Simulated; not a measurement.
# Quick settings and what they miss: InSe (P1, 8 atoms in the cell)

Self-consistent single point.

```
CELL_PARAMETERS angstrom
      4.04173     0.00000     0.00000
     -2.02087     3.50024     0.00000
      0.00000     0.00000    17.42844
ATOMIC_POSITIONS crystal
  In 0.32031 0.65356 0.33176
  In 0.66657 0.34030 0.67185
  In 0.67495 0.32001 0.82541
  In 0.33412 0.66603 0.16887
  Se 0.33683 0.67145 0.60071
  Se 0.66716 0.33819 0.40306
  Se 0.67657 0.33843 0.09854
  Se 0.32349 0.67203 0.89979
```

Method of the run: LDA (PW92), harder PAW files (source: dft) made with PBE (plane waves).

Base settings: basis.ecutwfc = 52.2 Ry; kpoints.mp_grid.grid = 5 5 1; hamiltonian.xc = lda; hamiltonian.pseudopotentials = {kind: paw, source: dft}; scf.occupations.method = gaussian; scf.occupations.width = 0.0037 Ry.

Tight run (finer mesh or higher cutoff; not a proven limit): basis.ecutwfc: 52.2 Ry → 73.1 Ry; kpoints.mp_grid.grid: 5 5 1 → 7 7 2; scf.convergence.dr2_threshold: default (1e-07 eV) → 1e-09 eV. It gave gap on the k-point mesh 0.34 eV; pressure -1.71 GPa; largest force (vector length) 0.880 eV/Å.

Quick runs, as changes from the base:
- A: the base itself
- B: basis.ecutwfc: 52.2 Ry → 31.2 Ry; kpoints.mp_grid.grid: 5 5 1 → 3 3 3; scf.occupations.width: 0.0037 Ry → 0.0147 Ry
- C: basis.ecutwfc: 52.2 Ry → 41.9 Ry; kpoints.mp_grid.grid: 5 5 1 → 2 2 2; kpoints.mp_grid.shift: default → 0.5 0.5 0.5
- D: kpoints.mp_grid.grid: 5 5 1 → 4 4 4; kpoints.mp_grid.shift: default → 0.5 0.5 0.5

Dashes: gap of B, left out as unsure on this mesh or at this smearing; time of B, C, under 30 s.

Gaps are read on each run's own mesh, which may miss the band edges.

The count of work is k-points × plane waves × bands × iterations; it is no time. Core times come from one kind of shared machine and are given to one figure; runs under 30 s give none.

Pressures in the table are the program's without its Pulay estimate, at a fixed set of plane waves; the tight run's value above holds the estimate.

The starting cell comes from a database of computed structures (which also holds hypothetical and non-ambient phases and stackings), without a prior relaxation at this level. Its atoms were displaced at random from the sites of space group no. 194.

```csv
run,energy less tight (meV/atom),pressure less tight (GPa),largest miss in a force vector (eV/Å),gap on the mesh less tight (eV),count of work / tight,core time / tight (rough)
A,7.9,0.05,0.012,-0.004,0.12,0.1
B,854.5,-27.84,0.051,–,0.066,–
C,-59.3,-1.29,0.173,2.043,0.027,–
D,-6.4,-0.09,0.013,1.057,0.30,0.3
```

Among the runs at the tight run's level, the energy misses run from 6.4 to 854.5 meV/atom.

Left out of this page: 1 run of the series outside the window shown, repeating another row's setting, or not comparable; 1 run of the series stopped by limits of time or memory.

Keys are those of the program.
